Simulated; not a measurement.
This concerns the energy of one form of Se over another. The value is E(A) − E(B), in meV per atom.

A: Se (R-3), 6 atoms in the cell, k-point mesh 8×8×8 on the run's own vectors.
```xyz
6
Lattice="0.0000 0.0000 4.4308 -5.4337 -3.1371 -1.4769 5.4337 -3.1371 -1.4769" Properties=species:S:1:pos:R:3 pbc="T T T"
Se     0.7318    -4.2634     2.0509
Se     3.3263    -3.5088    -0.9030
Se     1.3755    -1.6392     0.5739
Se    -0.7318    -2.0109    -0.5739
Se    -3.3263    -2.7655     2.3799
Se    -1.3755    -4.6351     0.9030
```

B: Se (P3₁21), 3 atoms in the cell, k-point mesh 12×12×8 on the run's own vectors.
```
Se
1.0
    4.06799     0.00000     0.00000
   -2.03399     3.52298     0.00000
    0.00000     0.00000     5.12941
Se
3
Direct
  0.24722   0.00000   0.33333
  0.00000   0.24722   0.66667
  0.75278   0.75278   0.00000
```

Plane-wave PAW calculations with the program, its default PAW set, cutoff 420 eV, 500 eV for r2SCAN. The structures are at rest with PBE+D3(BJ); other levels are single points on them. HSE06 runs on coarser k-point meshes, mended by the PBE difference between the two meshes. Neutral cells; Fermi-Dirac smearing of at most 0.05 eV in the solids, energies taken to zero width. The lattices are those relaxed with PBE+D3(BJ), so at other levels the solids can be strained, which adds to the spread. A dispersion term (D3(BJ), or D4 for r2SCAN) was computed beside these levels and is taken off wherever the name lacks it. Nuclei at rest; no vibrational terms. No structure search was made; lower ones may exist.

### Question
Give the value at the level r2SCAN.

### Answer
21 meV/atom for A less B, so Se (P3₁21) (B) lies lower.

### Question
What do the other levels give, and how wide is the spread?

### Answer
```
Level      value (meV/atom)  less r2SCAN
---------  ----------------  -----------
PBE                      30            9
r2SCAN+D4                25            4
HSE06                    14           -7
```

The levels shown span 16 meV/atom, from HSE06 (14) to PBE (30).
